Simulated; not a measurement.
The parent structure is MgS in the rock salt structure (space group Fm-3m, No. 225; a = 5.2297 Å). Axes: x, y, z lie along the cube axes.

Calculations: PBE, spin-orbit coupling left out.

The change: tensile biaxial strain of 1.50 % in the plane normal to [001], as in epitaxy on a mismatched substrate; the out-of-plane cell vector and the atoms relax.

Problem. What happens to the out-of-plane strain?

Solution. The out-of-plane strain amounts to -0.87 %.

Problem. Predict the new in-plane stress.

Solution. The mean in-plane stress (compression positive) amounts to -2.1 GPa.

Stability against distortions was not tested.
